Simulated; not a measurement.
## The (210) surface of zinc-blende AlN (a metastable polymorph) in its 1x1 cell (cut with top plane Al, bottom plane Al), relaxed from an ideal cut (the real face may reconstruct), outermost plane spacing 0.49 Å in the ideal cut (one of several cuts of this face), with 1 Al a cell over the bulk's ratio

Method: PBE (plane waves to 420 eV, PAW).

Model: 23-atom slab, Al12N11, 10.8 Å thick at the start, 6x5x1 mesh, Fermi-Dirac 0.025 eV, dipole correction, all atoms relaxed; held to the start's symmetry, so lower structures may exist; spin-polarised from one start with parallel moments (other orders not tried), ending with about 1.0 μB a cell, a value that depends on the mesh; orders that need a larger cell were not tried, no spin-orbit, no U. The slab shows no gap over 0.04 eV on its mesh.

- work function of the top face = 4.38 eV
- ionisation potential (bulk valence edge below the top vacuum level) = 6.09 eV
- energy released by relaxation = 0.88 eV
- cost = very roughly 7 core-minutes
